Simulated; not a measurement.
**Migration barriers: F vacancy in RbAlF4 (P4/mbm), charge state +1**

Defect: F vacancy in RbAlF4 (P4/mbm), charge state +1. The numbers are results of PBE, PAW (plane waves to 420 eV), not measurements.

Cell of 96 host sites held at the relaxed PBE lattice; the Γ point alone; Fermi-Dirac width 0.01 eV, spin-restricted; finite-size errors left in. No zero-point or tunnelling terms. The charge state is imposed; whether it is stable for some Fermi level was not computed. Forms of the defect that were not tried may lie lower.

Barriers: single points on a 2×2×2 k-point mesh shifted by half a step at the bands' geometries.

```tsv
Route	Start site over the lowest site run (eV)	Hop (Å)	Forward barrier (eV)	Backward barrier (eV)	Neighbours at the start	Neighbours at the saddle	Saddle order	Forward, on the band's own sampling (eV)
a nearby F atom hops onto the vacant site (strongly reconstructed ends)	0.08	2.67	0.50	0.50	Al at 1.84, Al at 1.89 Å	Al at 1.73 Å	inconclusive	0.50
a nearby F atom hops onto the vacant site	0.00	2.58	0.83	0.83	Al at 1.82 Å	4 Rb at 2.68 Å (nearest only)	inconclusive, on a symmetry element	0.84
a nearby F atom hops onto the vacant site (strongly reconstructed ends)	0.08	3.10	1.55	1.55	2 Al at 1.87 Å	2 Al at 2.13; F at 2.31, 4 F at 2.68 Å	inconclusive, on a symmetry element	1.54
```

Paths come from climbing-image nudged elastic band runs. Of the routes that converged and passed our checks, the lowest saddle point lies 0.59 eV above the lowest of the sites run (a nearby F atom hops onto the vacant site (strongly reconstructed ends)); other sites, such as split forms, and other routes may lie lower. A band can be held on a symmetry element, so unchecked saddle points there may be too high. 1 more band(s) gave no usable saddle point.
